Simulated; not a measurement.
Step 7 of a relaxation of a melt-quenched model of amorphous C110H4 on bcc W (110). It is a model cell: composition and starting density were chosen by hand.

```
CELL_PARAMETERS angstrom
      9.55287     0.00000     0.00000
      0.00000     9.00653     0.00000
      0.00000     0.00000    20.32793
ATOMIC_POSITIONS crystal
  W  0.99771 0.98623 0.02643
  W  0.15682 0.24551 0.97599
  W  0.98675 0.47880 0.02577
  W  0.14835 0.72693 0.02250
  W  0.33659 0.96142 0.00400
  W  0.45810 0.22880 0.02795
  W  0.32011 0.49343 0.02013
  W  0.51271 0.70980 0.01091
  W  0.65862 0.99660 0.01766
  W  0.85126 0.23459 0.01416
  W  0.65593 0.45710 0.02326
  W  0.82948 0.74194 0.01856
  W  0.15808 0.98565 0.13225
  W  0.99133 0.23581 0.13186
  W  0.15180 0.48768 0.13321
  W  0.98725 0.73674 0.13285
  W  0.49284 0.98325 0.12606
  W  0.31230 0.23684 0.13436
  W  0.48536 0.48073 0.13075
  W  0.32612 0.73795 0.12743
  W  0.82472 0.98796 0.13151
  W  0.65995 0.23084 0.13258
  W  0.81761 0.48216 0.13169
  W  0.65621 0.73442 0.12968
  W  0.99090 0.98995 0.24577
  W  0.15481 0.23869 0.24254
  W  0.98695 0.49033 0.24276
  W  0.15710 0.73887 0.23968
  W  0.32165 0.98625 0.23809
  W  0.48792 0.23569 0.24086
  W  0.32426 0.49128 0.24030
  W  0.49257 0.73545 0.23706
  W  0.65920 0.98750 0.24216
  W  0.82080 0.23569 0.24678
  W  0.65162 0.48546 0.24074
  W  0.82067 0.73894 0.24141
  W  0.16441 0.99728 0.36582
  W  0.99842 0.26494 0.35058
  W  0.16772 0.49740 0.36018
  W  0.98595 0.72844 0.34794
  W  0.48341 0.97109 0.34236
  W  0.32646 0.25667 0.34745
  W  0.48954 0.50739 0.35667
  W  0.31839 0.73765 0.34554
  W  0.84841 0.99217 0.37054
  W  0.63365 0.21900 0.36376
  W  0.79460 0.48111 0.35293
  W  0.66069 0.74360 0.35372
  C  0.06830 0.85725 0.75147
  C  0.92987 0.18212 0.43851
  C  0.44270 0.67373 0.88002
  C  0.65620 0.15016 0.91679
  C  0.50045 0.43483 0.54248
  C  0.15125 0.01181 0.94304
  C  0.22675 0.23678 0.62694
  C  0.80917 0.47276 0.76370
  C  0.51104 0.72273 0.45546
  C  0.49125 0.23597 0.79716
  C  0.07229 0.02493 0.74664
  C  0.44942 0.37558 0.83195
  C  0.24568 0.63600 0.60950
  C  0.15878 0.89377 0.61876
  C  0.15229 0.49218 0.51965
  C  0.82401 0.32047 0.78181
  C  0.03577 0.97445 0.62739
  C  0.59693 0.39310 0.43333
  C  0.67142 0.72868 0.89005
  C  0.11518 0.29975 0.73968
  C  0.02762 0.57808 0.52193
  C  0.11976 0.23209 0.67355
  C  0.66583 0.07384 0.65432
  C  0.44750 0.65834 0.81076
  C  0.78153 0.70336 0.54575
  C  0.13057 0.57965 0.89074
  C  0.61487 0.97382 0.47964
  C  0.13747 0.32366 0.87652
  C  0.83479 0.79708 0.42188
  C  0.80066 0.98088 0.66723
  C  0.80856 0.85929 0.72512
  C  0.99807 0.04465 0.44343
  C  0.81761 0.69049 0.47292
  C  0.09523 0.58978 0.73156
  C  0.10370 0.16180 0.78072
  C  0.12547 0.44707 0.76729
  C  0.50578 0.70709 0.52413
  C  0.47712 0.40925 0.47408
  C  0.18201 0.86050 0.46735
  C  0.94665 0.78886 0.72725
  C  0.88481 0.91952 0.93972
  C  0.70765 0.64100 0.94590
  C  0.54364 0.06168 0.88580
  C  0.41262 0.40357 0.89738
  C  0.15294 0.77417 0.41173
  C  0.80986 0.45846 0.87635
  C  0.11052 0.74683 0.91043
  C  0.21108 0.44105 0.45999
  C  0.30016 0.36395 0.60380
  C  0.10932 0.99484 0.48140
  C  0.66453 0.18839 0.70670
  C  0.93380 0.58015 0.46904
  C  0.46158 0.14773 0.41400
  C  0.03672 0.09131 0.67819
  C  0.14465 0.74718 0.59654
  C  0.17509 0.72806 0.74253
  C  0.13777 0.52671 0.95671
  C  0.72284 0.82360 0.77646
  C  0.90167 0.91546 0.61476
  C  0.40211 0.83924 0.61939
  C  0.43371 0.32448 0.58417
  C  0.74013 0.70872 0.82816
  C  0.47019 0.50370 0.78931
  C  0.58080 0.07706 0.60002
  C  0.83321 0.54463 0.69992
  C  0.79927 0.20350 0.73270
  C  0.96049 0.63385 0.71184
  C  0.34146 0.07310 0.41354
  C  0.79152 0.50588 0.94219
  C  0.88912 0.10050 0.70013
  C  0.80565 0.17527 0.89412
  C  0.53138 0.79326 0.90775
  C  0.35904 0.30913 0.94779
  C  0.64079 0.22794 0.97669
  C  0.73687 0.35573 0.44049
  C  0.70518 0.07867 0.44844
  C  0.30024 0.95388 0.62641
  C  0.23454 0.49978 0.58006
  C  0.50406 0.94225 0.93127
  C  0.78697 0.21210 0.45815
  C  0.54361 0.44421 0.73432
  C  0.70544 0.61013 0.58482
  C  0.49493 0.83935 0.56426
  C  0.55426 0.28303 0.73815
  C  0.36305 0.68612 0.65259
  C  0.02074 0.70225 0.56677
  C  0.32279 0.10817 0.61583
  C  0.54737 0.58171 0.56789
  C  0.48766 0.07664 0.82246
  C  0.42058 0.95712 0.78270
  C  0.13648 0.46327 0.84092
  C  0.11052 0.18865 0.84684
  C  0.42179 0.55393 0.92312
  C  0.55653 0.86408 0.43442
  C  0.21008 0.86027 0.93170
  C  0.45456 0.17041 0.59803
  C  0.06032 0.09517 0.90036
  C  0.97574 0.79700 0.94206
  C  0.89754 0.78429 0.57659
  C  0.57070 0.96691 0.54569
  C  0.34451 0.39418 0.44071
  C  0.72780 0.55490 0.65319
  C  0.31602 0.73811 0.72371
  C  0.97139 0.52263 0.40588
  C  0.49160 0.59748 0.63887
  C  0.58634 0.52827 0.67813
  C  0.82651 0.30955 0.85178
  C  0.79716 0.56134 0.82248
  C  0.41544 0.80032 0.77297
  C  0.90803 0.06644 0.90990
  H  0.27967 0.84372 0.49465
  H  0.15705 0.07043 0.51671
  H  0.63325 0.89471 0.78401
  H  0.36285 0.01011 0.74276
```

These are PBE, scalar-relativistic without spin-orbit coupling (plane waves to 420 eV, PAW) values and carry that method's errors. Sampling: a 2×2×1 Γ-centred mesh; Fermi-Dirac width 0.1 eV; no spin polarisation.

### Question
Give the forces on the atoms.

### Answer

```
atom     Fx     Fy     Fz
----  -----  -----  -----
W1     0.10   0.17  -0.16
W2     0.09   0.19   0.15
W3    -0.10  -0.07   0.01
W4     0.13   0.08   0.25
W5    -0.07   0.03   0.15
W6    -0.05  -0.09   0.00
W7    -0.17   0.05   0.08
W8    -0.09  -0.04   0.05
W9     0.05   0.08  -0.01
W10    0.12  -0.09   0.31
W11    0.04   0.10  -0.07
W12    0.06  -0.16  -0.18
W13   -0.04   0.03   0.11
W14    0.10  -0.02  -0.09
W15    0.01  -0.01  -0.05
W16   -0.02   0.00  -0.08
W17   -0.14  -0.05   0.07
W18   -0.02   0.05  -0.03
W19   -0.04   0.00   0.09
W20   -0.04  -0.02  -0.08
W21   -0.05  -0.08   0.01
W22   -0.10   0.04   0.02
W23    0.03   0.09  -0.06
W24    0.00  -0.02  -0.04
W25    0.07  -0.10   0.03
W26   -0.01  -0.01   0.00
W27   -0.01   0.05   0.11
W28    0.09  -0.14   0.13
W29   -0.03   0.03   0.03
W30    0.03  -0.02  -0.05
W31    0.01   0.05   0.00
W32   -0.06   0.05   0.02
W33    0.01  -0.04   0.05
W34    0.04   0.01  -0.11
W35    0.00  -0.11   0.11
W36    0.03   0.02  -0.07
W37    0.05  -0.06   0.10
W38    0.11  -0.05  -0.07
W39   -0.05   0.00   0.00
W40   -0.25   0.02   0.08
W41   -0.22  -0.04  -0.02
W42   -0.04  -0.06  -0.23
W43   -0.12   0.13   0.09
W44    0.31   0.12  -0.06
W45    0.09  -0.01  -0.07
W46    0.13   0.12  -0.06
W47   -0.03  -0.07  -0.09
W48   -0.02   0.02   0.04
C49    0.13   0.01   0.06
C50   -0.12   0.00   0.12
C51   -0.14  -0.12   0.13
C52    0.05  -0.01   0.04
C53   -0.01  -0.09  -0.02
C54    0.07  -0.04  -0.02
C55    0.08   0.02  -0.04
C56   -0.01  -0.11  -0.05
C57    0.05   0.05   0.20
C58   -0.06   0.03   0.04
C59   -0.39  -0.09  -0.23
C60   -0.06  -0.02   0.05
C61   -0.08   0.09   0.06
C62    0.07   0.06   0.05
C63    0.04  -0.03   0.09
C64    0.01   0.05  -0.07
C65   -0.04   0.01  -0.03
C66    0.07  -0.09   0.14
C67    0.11  -0.08  -0.24
C68    0.03  -0.14   0.06
C69    0.02   0.03   0.02
C70   -0.06   0.00  -0.03
C71    0.02   0.01   0.03
C72    0.07   0.00  -0.14
C73    0.02  -0.01  -0.01
C74    0.03   0.15   0.28
C75   -0.05   0.10   0.19
C76    0.04   0.13  -0.11
C77   -0.06  -0.15   0.01
C78   -0.04  -0.08   0.10
C79   -0.10   0.01  -0.09
C80    0.09   0.01  -0.10
C81    0.14   0.12   0.20
C82    0.14  -0.03  -0.06
C83    0.14   0.44   0.04
C84   -0.03   0.08   0.15
C85    0.02  -0.01  -0.11
C86    0.20  -0.14  -0.18
C87    0.14   0.02   0.06
C88    0.00  -0.02  -0.06
C89   -0.22   0.13   0.02
C90   -0.21  -0.03  -0.08
C91    0.03  -0.11   0.03
C92    0.00   0.10  -0.06
C93    0.07  -0.02  -0.18
C94    0.08  -0.07  -0.01
C95   -0.05   0.00  -0.11
C96   -0.09   0.01   0.00
C97    0.00  -0.04   0.02
C98    0.01  -0.02  -0.11
C99   -0.02   0.04   0.00
C100  -0.04  -0.05  -0.11
C101  -0.03  -0.08   0.02
C102   0.13   0.05  -0.05
C103   0.02  -0.10  -0.02
C104  -0.22   0.00   0.05
C105   0.12  -0.05  -0.10
C106   0.05   0.03  -0.03
C107   0.01  -0.02   0.01
C108   0.10  -0.14   0.03
C109   0.04   0.08  -0.01
C110  -0.04   0.01   0.03
C111   0.05  -0.03  -0.03
C112   0.03  -0.06  -0.05
C113   0.03   0.00   0.08
C114  -0.03   0.05  -0.02
C115  -0.05   0.12   0.02
C116  -0.09   0.05   0.06
C117   0.09   0.11   0.07
C118   0.18  -0.07   0.19
C119   0.05   0.07   0.00
C120  -0.01   0.02   0.04
C121   0.04  -0.05  -0.07
C122  -0.03   0.09  -0.01
C123  -0.14   0.04  -0.15
C124  -0.09  -0.16  -0.07
C125  -0.13   0.01  -0.02
C126   0.05  -0.02   0.04
C127   0.02   0.06   0.03
C128   0.18   0.08   0.03
C129   0.03   0.07   0.00
C130   0.05  -0.05   0.17
C131  -0.07   0.01   0.13
C132   0.04  -0.05   0.06
C133  -0.04   0.00  -0.09
C134   0.00   0.10   0.00
C135   0.00   0.02   0.02
C136  -0.05   0.09   0.02
C137  -0.04  -0.04  -0.13
C138   0.07   0.20   0.09
C139  -0.05  -0.25  -0.21
C140  -0.12  -0.21   0.15
C141   0.10   0.04   0.05
C142  -0.10  -0.02  -0.25
C143  -0.10  -0.02  -0.05
C144  -0.09   0.02   0.02
C145  -0.01  -0.16  -0.06
C146  -0.03  -0.10  -0.02
C147  -0.01   0.01  -0.02
C148   0.11   0.02  -0.13
C149  -0.06   0.17   0.03
C150  -0.15   0.02  -0.15
C151   0.15   0.02  -0.03
C152   0.00   0.06   0.04
C153   0.04  -0.03  -0.14
C154   0.02  -0.10   0.11
C155  -0.11   0.07   0.07
C156   0.08   0.02   0.10
C157  -0.03  -0.14   0.07
C158   0.17  -0.10  -0.10
H159  -0.13  -0.01  -0.10
H160  -0.03   0.04   0.00
H161  -0.02  -0.01  -0.01
H162  -0.02  -0.03  -0.01
```
(forces in eV/Å)
